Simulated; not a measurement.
System: SiO2 (C222₁, No. 20, 12 atoms in the cell; start mp-7648; a measured phase of this formula has another space group). Method: HSE06 (plane waves, PAW).

Settings: plane-wave cutoff 460 eV, 6×6×4 k mesh (along the axes of the cell as run), Fermi–Dirac smearing 0.01 eV, scalar-relativistic PAW data made under PBE.

Cell (relaxed with PBEsol):

```cif
data_O16Si8
_chemical_formula_sum 'Si8 O16'
_space_group_name_H-M_alt 'C2221'
_space_group_IT_number 20
_space_group_name_Hall 'C 2c 2'
_cell_length_a 4.98817
_cell_length_b 8.83877
_cell_length_c 8.32051
_cell_angle_alpha 90.000
_cell_angle_beta 90.000
_cell_angle_gamma 90.000
loop_
_space_group_symop_operation_xyz
  'x, y, z'
  '-x, -y, z+1/2'
  'x, -y, -z'
  '-x, y, -z+1/2'
  'x+1/2, y+1/2, z'
  '-x+1/2, -y+1/2, z+1/2'
  'x+1/2, -y+1/2, -z'
  '-x+1/2, y+1/2, -z+1/2'
loop_
_atom_site_label
_atom_site_type_symbol
_atom_site_symmetry_multiplicity
_atom_site_Wyckoff_symbol
_atom_site_fract_x
_atom_site_fract_y
_atom_site_fract_z
_atom_site_occupancy
Si1 Si 8 c 0.07900 0.66419 0.06273 1
O1 O 8 c 0.17699 0.28361 0.45648 1
O2 O 4 b 0.00000 0.65527 0.25000 1
O3 O 4 a 0.67835 0.00000 0.00000 1
```
(The calculation used a cell of 12 atoms; values per cell refer to that cell.)

Predict the band gap and smallest direct gap on the k points sampled.


- band gap = 7.38 eV (on the SCF k mesh) (indirect)
- smallest direct gap on the k points sampled = 7.41 eV

Note: cell and atoms aren't relaxed at this level (largest force component 0.21 eV/Å, pressure -2.3 GPa).

The result took around 14 core-minutes (rough).

A start named mp-… is a Materials Project structure, which need not be a measured phase.
